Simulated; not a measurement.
Consider this model of amorphous Ti₂₀O₄₃W.

```yaml
crystal:
  lattice:
    - [10.05398, 0.07607, 0.10778]
    - [0.07607, 9.11114, 0.08095]
    - [0.10778, 0.08095, 9.30303]
  atoms:
    - { symbol: Ti, position: [0.51905, 0.45812, 0.08648] }
    - { symbol: Ti, position: [0.32044, 0.39719, 0.74691] }
    - { symbol: Ti, position: [0.78089, 0.30781, 0.11835] }
    - { symbol: Ti, position: [0.94712, 0.69799, 0.41907] }
    - { symbol: Ti, position: [0.20415, 0.96659, 0.98446] }
    - { symbol: Ti, position: [0.43058, 0.02516, 0.60837] }
    - { symbol: Ti, position: [0.70465, 0.91088, 0.77963] }
    - { symbol: Ti, position: [0.81140, 0.23685, 0.71025] }
    - { symbol: Ti, position: [0.15153, 0.29193, 0.19512] }
    - { symbol: Ti, position: [0.50244, 0.16337, 0.90380] }
    - { symbol: Ti, position: [0.24131, 0.84217, 0.46390] }
    - { symbol: Ti, position: [0.45854, 0.37200, 0.38833] }
    - { symbol: Ti, position: [0.26155, 0.63943, 0.16182] }
    - { symbol: Ti, position: [0.09719, 0.35152, 0.54067] }
    - { symbol: Ti, position: [0.82468, 0.68125, 0.05301] }
    - { symbol: Ti, position: [0.41910, 0.07591, 0.24368] }
    - { symbol: Ti, position: [0.43192, 0.74239, 0.83402] }
    - { symbol: Ti, position: [0.66635, 0.57380, 0.61434] }
    - { symbol: Ti, position: [0.04627, 0.99723, 0.66747] }
    - { symbol: Ti, position: [0.01332, 0.41994, 0.94832] }
    - { symbol: O, position: [0.06060, 0.82203, 0.53913] }
    - { symbol: O, position: [0.01100, 0.51900, 0.49306] }
    - { symbol: O, position: [0.75846, 0.19935, 0.51483] }
    - { symbol: O, position: [0.99455, 0.20448, 0.64919] }
    - { symbol: O, position: [0.75759, 0.84409, 0.96233] }
    - { symbol: O, position: [0.62189, 0.71202, 0.75271] }
    - { symbol: O, position: [0.78199, 0.66125, 0.49364] }
    - { symbol: O, position: [0.68103, 0.12632, 0.80287] }
    - { symbol: O, position: [0.17417, 0.80620, 0.09041] }
    - { symbol: O, position: [0.76025, 0.42663, 0.69896] }
    - { symbol: O, position: [0.50926, 0.95364, 0.80058] }
    - { symbol: O, position: [0.43003, 0.65530, 0.01749] }
    - { symbol: O, position: [0.45918, 0.15940, 0.44875] }
    - { symbol: O, position: [0.22611, 0.02500, 0.58604] }
    - { symbol: O, position: [0.61581, 0.26000, 0.02695] }
    - { symbol: O, position: [0.95558, 0.38020, 0.14331] }
    - { symbol: O, position: [0.60166, 0.35713, 0.26443] }
    - { symbol: O, position: [0.06720, 0.98679, 0.85455] }
    - { symbol: O, position: [0.39504, 0.05543, 0.03731] }
    - { symbol: O, position: [0.28887, 0.86102, 0.84228] }
    - { symbol: O, position: [0.40680, 0.19900, 0.73101] }
    - { symbol: O, position: [0.69570, 0.53355, 0.06838] }
    - { symbol: O, position: [0.39530, 0.82451, 0.55842] }
    - { symbol: O, position: [0.13768, 0.15353, 0.06877] }
    - { symbol: O, position: [0.86092, 0.95432, 0.69094] }
    - { symbol: O, position: [0.94300, 0.60068, 0.92263] }
    - { symbol: O, position: [0.17715, 0.47937, 0.09103] }
    - { symbol: O, position: [0.27977, 0.38238, 0.54416] }
    - { symbol: O, position: [0.87436, 0.29322, 0.91492] }
    - { symbol: O, position: [0.79859, 0.15535, 0.23249] }
    - { symbol: O, position: [0.29327, 0.95619, 0.30358] }
    - { symbol: O, position: [0.91060, 0.69278, 0.22434] }
    - { symbol: O, position: [0.08974, 0.25211, 0.37676] }
    - { symbol: O, position: [0.58940, 0.99218, 0.26722] }
    - { symbol: O, position: [0.53439, 0.47623, 0.52955] }
    - { symbol: O, position: [0.20317, 0.67974, 0.34513] }
    - { symbol: O, position: [0.42042, 0.36719, 0.93168] }
    - { symbol: O, position: [0.33664, 0.26560, 0.23756] }
    - { symbol: O, position: [0.85432, 0.91745, 0.39371] }
    - { symbol: O, position: [0.36755, 0.58584, 0.74143] }
    - { symbol: O, position: [0.62091, 0.95965, 0.55413] }
    - { symbol: O, position: [0.14363, 0.39125, 0.79487] }
    - { symbol: O, position: [0.41121, 0.52653, 0.24734] }
    - { symbol: W, position: [0.72130, 0.04216, 0.39931] }
```

Methods: PBE, scalar-relativistic without spin-orbit coupling; r2SCAN, scalar-relativistic without spin-orbit coupling; HSE06, scalar-relativistic without spin-orbit coupling. Neutral PBE cell, which sets geometry, pressure and energy: sampling: a 2×2×2 Γ-centred mesh; Fermi-Dirac width 0.02 eV; no spin polarisation. Exact exchange is cut at the faces of this 9 Å cell, which leaves hybrid gaps a finite-size error.

The cell was made by melting and quenching with the CHGNet potential and then relaxed with DFT. O atoms were pushed apart under 1.9 Å during the dynamics, to hinder bonds among them. The hot cell started wider than the set density and was brought back towards it in steps. It is the lowest in DFT energy of 2 quenches. It is a model cell: composition and starting density were chosen by hand, and all elements were melted together. No dispersion term was used. Its density started from a set value of 3.83 and ended at 3.57 g/cm³. The simulated quench (nominally 240 K/ps over its main leg) is rapid and tends to freeze in more defects than a deposited or slowly cooled glass has. A cell of this size samples the disorder only roughly. Volume and shape were free in the relaxation.

### Question
Give the pressure, the energy against reference phases and the spacing of the highest filled and lowest empty levels.

### Answer

```json
{
 "Pressure on a 2×2×2 Γ-centred mesh": "0.03 GPa",
 "Largest force and stress component on that mesh (the relaxation ran on the zone centre alone)": "0.11 eV/Å and 0.1 GPa",
 "Energy relative to anatase TiO2 + WO3 (P4/nmm) (lowest mix at this level among the phases computed, not always the ambient ones)": "0.133 eV/atom",
 "Gap between localised states on a 2×2×2 Γ-centred mesh (PBE)": "2.58 eV",
 "Gap between localised states at the zone centre (PBE)": "2.60 eV",
 "Gap between localised states at the zone centre (r2SCAN)": "2.94 eV",
 "Gap between localised states at the zone centre (HSE06)": "4.14 eV",
 "Distance between the nearest levels spread over more than a fifth of the atoms or a third of the atoms of their main element (six at least) (PBE, zone centre)": "2.95 eV"
}
```

### Question
At PBE and the zone centre, how localised are the states just below and above the Fermi level (participation number: the atoms over which a state spreads)?

### Answer
The highest filled state is spread over 7.1 atoms' worth, largest on O40, with weights by element (charge in smoothed Voronoi cells) O 0.92, Ti 0.08, W 0.00. The lowest empty state is spread over 5.0 atoms' worth, largest on Ti1, with weights by element (charge in smoothed Voronoi cells) Ti 0.78, O 0.22, W 0.00.

At PBE the levels at both edges of the gap are localised (band-tail or defect states), and the nearest spread-out levels lie 2.9 eV apart at the zone centre.

Cut-offs for bonds: Ti-Ti 3.12 Å, Ti-O 2.44 Å, Ti-W 3.08 Å, O-O 1.58 Å, O-W 2.51 Å, W-W 3.04 Å. Two cations that share two anions don't count as bonded, nor two that share one unless they lie closer than Ti-Ti 3.04 Å, Ti-W 3.00 Å, W-W 2.95 Å.

Added carriers, by PBE, scalar-relativistic without spin-orbit coupling on the zone centre alone. Charged cells keep the cell fixed and stand in a uniform background, with no image correction, at a width of 0.01 eV; where the count is odd the moment is locked at 1 μB, unless the neutral cell bore moments. Each starts from the undistorted neutral geometry alone. PBE's self-interaction favours spread-out carriers, so it can miss traps that a hybrid finds.

### Question
What happens at PBE when the cell takes an extra electron and the atoms relax?

### Answer
Relaxation lowers the charged cell by 0.18 eV. The largest moves are O37 0.13 Å, O35 0.12 Å, Ti3 0.10 Å, O57 0.07 Å. The level that holds the added charge spreads over 5.5 atoms' worth, most on Ti1 (weight 0.39): a localised (trapped) carrier, which neighbours of that atom can share. No bond crosses its cut-off with a change of over 0.15 Å (metal-metal contacts aside). Made neutral again at that geometry, the cell lies +0.29 eV from the neutral start.

### Question
What happens at PBE when the cell takes a hole and the atoms relax?

### Answer
Relaxation lowers the charged cell by 0.48 eV. The largest moves are O40 0.38 Å, O29 0.26 Å, O38 0.21 Å, O60 0.20 Å. The level that was emptied spreads over 4.0 atoms' worth, most on O40 (weight 0.42): a localised (trapped) carrier, which neighbours of that atom can share. No bond crosses its cut-off with a change of over 0.15 Å (metal-metal contacts aside). Made neutral again at that geometry, the cell lies +0.98 eV from the neutral start.
